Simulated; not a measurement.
The parent structure is Rh in the fcc (Cu type) structure (space group Fm-3m, No. 225; relaxed with 0.1 eV smearing).

```yaml
crystal:
  lattice:
    - [0.00000, 1.91600, 1.91600]
    - [1.91600, 0.00000, 1.91600]
    - [1.91600, 1.91600, 0.00000]
  atoms:
    - { symbol: Rh, position: [0.00000, 0.00000, 0.00000] }
```

Cartesian axes are those of the cell as printed.

The values are results of PBE, scalar-relativistic without spin-orbit coupling, not measurements.

Modification: uniaxial strain ε_zz = +1.00 %, all other strain components held at zero; the atoms relax in the strained cell.

Problem. Predict the stress tensor and what it implies for the stiffness.

Solution. Stress of the strained cell less that of the base (GPa, compression positive):
```
   -1.7     0.0     0.0
    0.0    -1.7     0.0
    0.0     0.0    -3.9
```

Then −Δσ_ii/ε with ε = 0.0100 gives relaxed-ion elastic constants: C33 ≈ 392 GPa, C13 ≈ 172 GPa and C23 ≈ 172 GPa.

No phonon test of stability was made. The final runs are not spin-polarised.
